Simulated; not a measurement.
# VN under a change: H interstitial (started 1.60 Å from the nearest host atom), symmetric start

Consider a 16-atom supercell of VN in the rock salt structure (space group Fm-3m, No. 225; a = 4.103 Å; weakly magnetic (sensitive to the mesh)) at its relaxed geometry.

Modification: one H atom is added in an open site, starting 1.60 Å from the nearest host atom, atoms relaxed at fixed cell.

The values are results of DFT with r2SCAN, PAW potentials and a 500 eV plane-wave cutoff, no spin-orbit coupling, not measurements. Γ-centred 7×7×7 mesh, Fermi–Dirac width 0.05 eV.

The pressure rises by 1.05 GPa to 12.4 GPa and the largest displacement of a host atom from its site in the perfect cell comes out as 0.14 Å. The final site of the added atom comes out as 4 V at 1.70 Å (tetrahedral).

Final structure:

```yaml
crystal:
  lattice:
    - [0.00000, 4.10288, 4.10288]
    - [4.10288, 0.00000, 4.10288]
    - [4.10288, 4.10288, 0.00000]
  atoms:
    - { symbol: N, position: [0.99059, 0.99059, 0.99182] }
    - { symbol: N, position: [0.99059, 0.99059, 0.52699] }
    - { symbol: N, position: [0.98719, 0.52161, 0.99560] }
    - { symbol: N, position: [0.00762, 0.49271, 0.49983] }
    - { symbol: N, position: [0.52161, 0.98719, 0.99560] }
    - { symbol: N, position: [0.49271, 0.00762, 0.49983] }
    - { symbol: N, position: [0.49494, 0.49494, 0.01262] }
    - { symbol: N, position: [0.49494, 0.49494, 0.49751] }
    - { symbol: V, position: [0.24459, 0.24459, 0.24324] }
    - { symbol: V, position: [0.24459, 0.24459, 0.76757] }
    - { symbol: V, position: [0.23819, 0.76270, 0.24955] }
    - { symbol: V, position: [0.26272, 0.73840, 0.74944] }
    - { symbol: V, position: [0.76270, 0.23819, 0.24955] }
    - { symbol: V, position: [0.73840, 0.26272, 0.74944] }
    - { symbol: V, position: [0.74469, 0.74469, 0.26774] }
    - { symbol: V, position: [0.74469, 0.74469, 0.74288] }
    - { symbol: H, position: [0.12255, 0.12255, 0.12745] }
```

Other magnetic orders, which the real material may have, were not ruled out. In so small a cell the defect repeats every few ångströms: this is an ordered compound, not a dilute defect. The defect started on the symmetric site and kept its symmetry, so it may sit on a saddle. Starting moments died away, wholly or in part, for H interstitial (started 1.60 Å from the nearest host atom), perfect supercell and the base; another magnetic solution may exist. The defect cell is spin-polarised and ends with 0.0 μB.
